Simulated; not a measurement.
Base system: InSb in the zinc blende structure (space group F-43m, No. 216; a = 6.635 Å). Axes: x, y, z lie along the cube axes.

(Cell as relaxed with PBE.)

Levels (PAW): PBE (420 eV, scalar-relativistic without spin-orbit coupling); r2SCAN (500 eV, without spin-orbit coupling).

Each level relaxes its own structure.

```tsv
base	PBE	r2SCAN
volume per atom	36.51 Å³	35.22 Å³
lattice parameter a	6.635 Å	6.556 Å
band gap	zero	zero
```

Now apply this change: compressive biaxial strain of 0.96 % in the plane normal to [111], as in epitaxy on a mismatched substrate; the out-of-plane cell vector and the atoms relax.

```tsv
quantity	PBE	r2SCAN
energy relative to the base (free energy F)	+1.7 meV/atom	+1.9 meV/atom
shortest interatomic distance	2.856 Å	2.823 Å
```

PBE's shortest interatomic distance lies 0.033 Å above r2SCAN's (1.2 %). Neither level is exact; r2SCAN is the comparison here, not a measurement.

Spin-orbit coupling, missing from the scalar runs, can matter with Sb. Stability against distortions was not tested. The final runs are not spin-polarised. Gaps under 0.05 eV, about the width of the smearing, are given as zero. A zero or small gap of InSb can be the functional's error rather than a property of the material.
